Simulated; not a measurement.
```xyz
8
Lattice="4.6051 0.0000 0.0000 -2.3026 3.9881 0.0000 0.0000 0.0000 15.0171" Properties=species:S:1:pos:R:3 pbc="T T T"
Mg     0.0000     0.0000     0.0008
Te     0.0000     0.0000     2.8211
Mg     0.0000     5.3175     3.7485
Te     0.0000     5.3175     6.5695
Mg     0.0000     2.6588     7.5094
Te     0.0000     2.6588    10.3297
Mg     0.0000     5.3175    11.2570
Te     0.0000     5.3175    14.0781
```

Levels used, each named beside its values: PBE (plane waves to 420 eV, PAW); HSE06 (plane waves to 420 eV, PAW). Geometries and values that name no level are of the first. Spin–orbit coupling is left out; with elements this heavy it can move edges by tenths of an eV. Its k-point mesh 9×9×3, Fermi–Dirac width 0.01 eV. HSE06 ran on meshes of its own (6×6×2); its edges and gaps are taken over the mesh and over extra points off it, mostly where PBE has its edges.

### Question
Which polytype is this, and how does it compare with the cubic form?

### Answer
MgTe 4H (hchc), stacking ACBC, hexagonality 50 %, space group P6_3mc (a stacking that need not occur in nature); -0.6 meV/atom against 3C, layer spacing over a = 0.8152 (ideal 0.8165), PBE gap 2.35 eV, HSE06 gap 3.19 eV.
